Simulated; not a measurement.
Base system: Mo in the bcc (W type) structure (space group Im-3m, No. 229; a = 3.161 Å). Axes: x, y, z lie along the cube axes.

Calculations: PBE, without spin-orbit coupling.

Strains are applied to the cell and any free atomic positions relax; under biaxial strain the out-of-plane vector relaxes too.

One change was made to it. Results:

The energy rises by 65 meV/atom; the pressure (mean of the normal stresses, compression positive) goes from zero to 12.6 GPa; the shortest interatomic distance falls by 0.1016 Å, from 2.737 Å to 2.636 Å.

Question: Name the change that was made.
A) isotropic strain −5.27 %
B) biaxial strain −3.71 %, plane normal [110], relaxed out of plane
C) isotropic strain −2.85 %

Answer: B, biaxial strain −3.71 %, plane normal [110], relaxed out of plane. For comparison, the energy relative to the base in the other runs: isotropic strain −2.85 % gives +103 meV/atom; isotropic strain −5.27 % gives +0.381 eV/atom.

Without a gap, meshes like the base's 21×21×21 leave anisotropic stresses uncertain by several tenths of a GPa, and small strain energies with them. No phonon test of stability was made. The final runs are not spin-polarised.
